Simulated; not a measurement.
The parent structure is ZnSiP2 in the chalcopyrite structure (space group I-42d, No. 122; a = 5.3531 Å, c = 10.4452 Å). Axes: x, y, z lie along a, b, c of the conventional cell.

Structures relaxed with PBEsol, no SOC.

Base:

Simulated powder pattern, Cu Kα1, λ = 1.54056 Å (kinematic, ideal powder, no thermal factors, no anomalous dispersion; the 10 strongest lines at most, above 2 %, up to 2θ = 90°):

| 2θ (°) | I/Imax (%) | hkl |
|---|---|---|
| 18.61 | 14 | (101) |
| 29.11 | 100 | (112) |
| 30.60 | 6.8 | (103) |
| 38.55 | 7.6 | (211) |
| 48.03 | 22 | (220) |
| 48.68 | 42 | (204) |
| 57.15 | 27 | (312) |
| 58.29 | 13 | (116) |
| 70.28 | 6.6 | (400) |
| 78.79 | 10 | (316) |

The change: the cell is stretched by 2.25 % along x with no lateral relaxation; the atoms relax in the strained cell.

Q: Predict the new powder pattern.

A: 
Simulated powder pattern, Cu Kα1, λ = 1.54056 Å (kinematic, ideal powder, no thermal factors, no anomalous dispersion; the 10 strongest lines at most, above 2 %, up to 2θ = 90°):

| 2θ (°) | d (Å) | I/Imax (%) | hkl |
|---|---|---|---|
| 18.28 | 4.848 | 7.0 | (101) |
| 28.90 | 3.087 | 100 | (112) |
| 47.47 | 1.914 | 22 | (220) |
| 48.12 | 1.889 | 21 | (204) |
| 48.68 | 1.869 | 21 | (024) |
| 56.04 | 1.640 | 14 | (312) |
| 57.03 | 1.613 | 13 | (132) |
| 58.17 | 1.585 | 13 | (116) |
| 88.48 | 1.104 | 7.0 | (424) |
| 89.72 | 1.092 | 6.8 | (244) |

The indices refer to the base's conventional cell; one index is shown for lines that coincide. The space group is now I2_12_12_1 (No. 24).

Whether these cells are dynamically stable was not tested.
